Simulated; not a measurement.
We look at the formation energy of CuI (wurtzite, P6₃mc) from the elements. Reaction: I (Cmce) + Cu (fcc) → CuI (wurtzite). The sign is products less reactants. The value is per atom of the solid.

CuI (wurtzite, P6₃mc), 4 atoms in the cell, strained: lattice held at the given values; this is a cell whose start was taken from, or built on, an entry of a structure database, and that this text hasn't matched to a measured one; spin state with PBE: run without spin, k-point mesh 8×8×4 on the run's own vectors.
```
CuI
1.0
    4.24370     0.00000     0.00000
   -2.12185     3.67515     0.00000
    0.00000     0.00000     6.98836
Cu I
2 2
Direct
  0.66667   0.33333   0.87366
  0.33333   0.66667   0.37366
  0.66667   0.33333   0.50134
  0.33333   0.66667   0.00134
```

I (Cmce), 4 atoms in the cell, k-point mesh 10×10×4 on the run's own vectors. Conventional cell: a = 7.3477 Å, b = 4.4864 Å, c = 9.6503 Å, α = 90.00°, β = 90.00°, γ = 90.00°.

Cu (fcc, Fm-3m), 1 atom in the cell; spin state with PBE: run without spin, k-point mesh 28×28×28 on the run's own vectors. Conventional cell: a = b = c = 3.5631 Å, α = β = γ = 90.00°.

Computed with an electronic-structure code (plane waves, PAW), the program's default PAW set, cutoff 420 eV, 500 eV for r2SCAN. The structures are at rest with PBE+D3(BJ), within the held lattices; other levels are single points on them. HSE06 runs on coarser k-point meshes, mended by the PBE difference between the two meshes. Some cells are metallic or hold partly filled levels, where a hybrid on a coarse mesh is less sure. Neutral cells; Fermi-Dirac smearing of at most 0.10 eV in the solids, energies taken to zero width. The lattices are those relaxed with PBE+D3(BJ) or held as stated, so at other levels the solids can be strained, which adds to the spread. A dispersion term (D3(BJ), or D4 for r2SCAN) was computed beside these levels and is taken off wherever the name lacks it. The PAW files were made for PBE and serve at the other functionals too. Space groups of crystals are read within 0.01 Å. Static lattices, no vibrational contributions. Spin-orbit coupling is left out. The d electrons get no Hubbard U.

Give the value at the level PBE+D3(BJ).

-0.04 eV/atom, for I (Cmce) + Cu (fcc) → CuI (wurtzite).

What do the other levels give, and how wide is the spread?


| Method | value (eV/atom) | less PBE+D3(BJ) |
|---|---|---|
| PBE | -0.16 | -0.12 |
| r2SCAN | -0.20 | -0.16 |
| HSE06 | -0.41 | -0.37 |

The levels shown span 0.37 eV/atom, from HSE06 (-0.41) to PBE+D3(BJ) (-0.04).

The program is a code for electronic structure.
